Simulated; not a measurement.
cubic perovskite BaHfO3, (001) cell, strained to KTaO3 -3.0% (untilted and non-polar, as the cell's symmetry holds it, where a distortion can lie lower; ending in P4/mmm with a mean c/a of 1.13, so no longer cubic; held in plane at the lattice of KTaO3 strained by -3 %): strain -7.19 and -7.19 % in plane, +4.59 % along the normal after relaxing.

```xyz
5
Lattice="3.9039 0.0000 0.0000 0.0000 3.9039 0.0000 0.0000 0.0000 4.3996" Properties=species:S:1:pos:R:3 pbc="T T T"
Ba     0.0000     0.0000     0.0000
O      1.9519     1.9519     0.0000
Hf     1.9519     1.9519     2.1998
O      1.9519     0.0000     2.1998
O      0.0000     1.9519     2.1998
```

Methods: PBE (plane waves to 420 eV, PAW); r2SCAN (plane waves to 500 eV, PAW); HSE06 (plane waves to 420 eV, PAW). Geometries and values that name no level are of the first. Spin–orbit coupling is left out; PBE gaps are too small against experiment. Its k-point mesh 8×8×7, Fermi–Dirac width 0.01 eV. HSE06 ran on meshes of its own (5×5×5); its edges and gaps are taken over the mesh and over extra points off it, mostly where PBE has its edges.

All levels ran on one geometry.

| level | mesh | gap (eV) | valence edge over the mean potential (eV) | conduction edge (eV) |
|---|---|---|---|---|
| PBE | 8×8×7 | 3.42 | 5.22 | 8.64 |
| r2SCAN | 8×8×7 | 3.99 | 4.85 | 8.84 |
| HSE06 | 5×5×5 | ? | ? | ? |

Problem. Complete the blanks.

Solution. 
- HSE06, gap (eV): 5.07
- HSE06, valence edge over the mean potential (eV): 4.02
- HSE06, conduction edge (eV): 9.10
